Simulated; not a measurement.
Cell and atoms of molten Hf17O36Al: The frame is taken from the liquid, at a set temperature of 3300 K (mean kinetic temperature of the stretch 3331 K), run with the CHGNet potential and a short-range wall. O atoms were pushed apart under 1.9 Å during the dynamics, to hinder bonds among them. The volume is set by the preparation, not predicted. It is a model cell: composition and starting density were chosen by hand, and all elements were melted together. Formal charges leave 1 hole over. Levels lie close to the Fermi energy in this frame, and no moments were tried. The stretch lasted under a few ps.

```xyz
54
Lattice="8.8600 0.0000 0.0000 0.0000 8.8600 0.0000 0.0000 0.0000 8.8600" Properties=species:S:1:pos:R:3 pbc="T T T"
Hf     7.4363     4.4835     2.7687
Hf     0.5830     4.7148     5.6580
Hf     5.4237     7.7127     1.4597
Hf     4.9386     6.4284     4.5780
Hf     7.5484     8.8315     6.2394
Hf     1.8947     3.2211     7.8248
Hf     2.1325     5.9714     1.4344
Hf     7.8992     5.6808     8.5431
Hf     7.8963     1.8160     0.4439
Hf     8.3374     7.9019     3.2472
Hf     5.1935     1.3438     8.1699
Hf     2.7495     7.1086     7.2530
Hf     3.8539     2.6332     2.1105
Hf     4.8846     5.2458     8.5906
Hf     1.2886     2.1115     4.0553
Hf     3.7096     0.5525     5.2831
Hf     2.2223     0.5707     0.6874
O      6.7098     4.4614     7.5505
O      8.3430     5.9372     4.2439
O      6.1749     5.0544     4.5442
O      4.8765     5.9754     6.6659
O      3.1650     7.6771     5.5638
O      3.6979     4.7400     1.5992
O      8.1924     3.6255     1.1488
O      0.0683     3.3703     3.9266
O      2.8348     5.1964     8.2587
O      7.8108     7.8901     7.9108
O      6.0666     2.8026     3.1456
O      1.8863     2.4735     2.1316
O      4.0785     0.7774     1.9730
O      4.9809     2.1229     6.4460
O      3.2918     2.1642     8.3214
O      0.2217     0.4003     1.9768
O      0.7062     1.3056     8.2037
O      6.4053     0.5834     0.5677
O      0.1110     3.6506     6.9583
O      2.0635     1.2875     5.8012
O      3.8539     2.3034     4.2014
O      7.3804     1.6166     7.2189
O      0.7993     6.2959     6.8824
O      4.2529     7.3327     8.6957
O      1.7805     7.5677     0.4698
O      5.5396     8.4499     6.0072
O      4.3121     7.6703     2.9948
O      0.8339     4.9574     0.6925
O      0.0567     8.7420     4.9918
O      5.2210     2.8434     0.7461
O      1.7788     5.4134     3.5129
O      6.4853     7.6158     4.1068
O      6.1591     5.8180     1.4413
O      3.4203     0.2728     7.9036
O      2.4117     4.3805     5.4107
O      8.3184     6.6687     1.3616
Al     5.3754     2.9188     4.7133
```

Level of theory: PBE, scalar-relativistic without spin-orbit coupling (plane waves to 420 eV, PAW). Sampling: the zone centre alone; Fermi-Dirac width 0.1 eV; no spin polarisation, though the count of electrons is odd. One k-point is coarse where levels lie close to the Fermi energy, as here: forces can move by some tenths of an eV/Å on a denser mesh.

Question: What static pressure (without the ions' kinetic part) does the frame have on this sampling and cutoff?

Answer: 10.47 GPa

Question: Give the DFT forces beside those of the CHGNet potential, and the mean absolute difference of the components.

Answer: 
| atom | Fx | Fy | Fz | Fx CHGNet | Fy CHGNet | Fz CHGNet |
|---|---|---|---|---|---|---|
| Hf1 | 0.00 | 1.28 | 1.57 | -0.08 | 1.22 | 2.24 |
| Hf2 | 0.08 | 8.25 | -7.75 | -0.48 | 7.72 | -7.64 |
| Hf3 | 0.09 | 1.65 | -0.10 | -0.01 | 2.08 | -0.20 |
| Hf4 | -1.50 | 2.82 | 3.44 | -0.42 | 2.77 | 3.43 |
| Hf5 | -4.01 | -1.91 | 4.26 | -4.02 | -1.21 | 4.03 |
| Hf6 | -2.45 | 3.04 | -0.82 | -2.42 | 2.58 | -0.74 |
| Hf7 | 1.05 | -2.59 | 4.68 | 0.42 | -2.15 | 4.01 |
| Hf8 | 4.24 | 1.75 | -1.31 | 3.88 | 1.78 | -1.08 |
| Hf9 | 2.82 | -0.79 | -1.75 | 3.09 | -1.14 | -2.11 |
| Hf10 | -0.70 | -4.42 | 0.40 | -1.05 | -3.62 | 0.29 |
| Hf11 | -2.48 | 1.15 | -1.85 | -2.10 | 1.09 | -1.62 |
| Hf12 | -1.48 | -2.61 | 3.51 | -1.23 | -2.07 | 3.98 |
| Hf13 | 2.90 | 4.81 | 1.43 | 2.56 | 4.09 | 1.96 |
| Hf14 | 0.40 | -2.61 | -1.36 | 0.62 | -2.19 | -1.21 |
| Hf15 | 3.46 | -3.39 | -0.57 | 3.73 | -3.86 | -0.58 |
| Hf16 | 4.99 | 2.42 | 2.04 | 4.64 | 2.91 | 1.38 |
| Hf17 | -1.61 | 0.77 | -0.42 | -1.31 | 0.63 | -0.40 |
| O18 | -1.64 | 1.55 | 2.53 | -1.47 | 1.78 | 2.94 |
| O19 | 0.41 | 0.16 | -2.17 | 1.39 | -0.01 | -2.35 |
| O20 | -0.03 | -4.75 | -1.17 | -0.45 | -5.34 | -1.67 |
| O21 | -2.24 | 0.07 | -0.23 | -2.50 | 0.04 | 0.22 |
| O22 | -1.13 | -2.98 | -4.32 | -1.16 | -3.37 | -3.98 |
| O23 | 1.20 | -0.41 | 0.57 | 1.21 | 0.04 | -0.03 |
| O24 | -2.88 | -1.56 | 0.83 | -3.21 | -1.63 | 0.38 |
| O25 | -4.59 | 2.38 | 0.46 | -4.73 | 2.90 | 0.52 |
| O26 | 0.65 | -0.80 | -1.40 | 0.73 | -1.04 | -1.54 |
| O27 | -0.77 | -2.51 | -0.53 | -0.74 | -2.53 | -0.70 |
| O28 | 1.59 | 0.79 | -0.08 | 1.73 | 1.01 | -0.17 |
| O29 | -0.56 | -1.44 | -0.24 | -0.29 | -1.48 | -0.30 |
| O30 | -1.41 | -2.39 | -3.06 | -1.44 | -2.17 | -3.19 |
| O31 | 0.02 | 2.00 | -5.16 | 0.31 | 1.61 | -5.06 |
| O32 | 0.52 | 3.18 | 3.40 | -0.03 | 2.92 | 3.39 |
| O33 | 0.03 | 1.87 | 0.29 | -0.12 | 1.93 | 0.25 |
| O34 | 2.28 | 1.50 | 2.69 | 2.33 | 1.58 | 3.14 |
| O35 | 0.44 | -3.45 | 3.62 | 0.51 | -3.44 | 3.50 |
| O36 | -1.14 | -4.43 | 5.03 | -0.94 | -4.35 | 5.15 |
| O37 | -1.91 | 1.87 | -0.06 | -1.69 | 2.28 | -0.28 |
| O38 | -1.99 | 0.19 | -1.98 | -2.11 | 0.27 | -1.93 |
| O39 | -1.70 | 1.08 | 1.86 | -1.80 | 0.66 | 1.65 |
| O40 | 0.31 | 0.33 | 0.64 | 0.30 | 0.46 | 0.94 |
| O41 | 3.58 | -2.38 | 3.97 | 3.19 | -3.14 | 3.80 |
| O42 | 0.09 | 2.40 | -1.72 | 0.93 | 2.44 | -1.85 |
| O43 | -0.78 | 1.45 | 0.32 | -0.66 | 1.60 | 0.30 |
| O44 | -1.38 | -2.25 | 1.06 | -1.11 | -2.53 | 0.64 |
| O45 | -0.32 | -2.06 | -3.35 | -0.55 | -1.81 | -3.06 |
| O46 | 3.23 | 1.17 | -4.35 | 2.98 | 0.73 | -4.26 |
| O47 | 2.39 | 1.00 | -3.12 | 2.01 | 1.17 | -3.46 |
| O48 | -0.34 | 2.01 | -2.30 | 0.01 | 1.46 | -1.67 |
| O49 | 2.57 | 1.34 | -2.98 | 1.85 | 1.33 | -2.47 |
| O50 | -0.93 | -1.02 | -1.35 | -0.78 | -0.83 | -1.10 |
| O51 | -1.15 | -4.13 | -2.62 | -1.08 | -3.64 | -1.92 |
| O52 | 1.59 | -2.91 | 2.23 | 1.69 | -2.35 | 1.50 |
| O53 | -0.50 | 1.69 | 4.21 | -0.91 | 0.80 | 4.00 |
| Al54 | 0.70 | 1.85 | 3.07 | 0.77 | 2.01 | 2.92 |
(forces in eV/Å)
Mean absolute difference 0.283 eV/Å against an r.m.s. DFT component of 2.44 eV/Å.
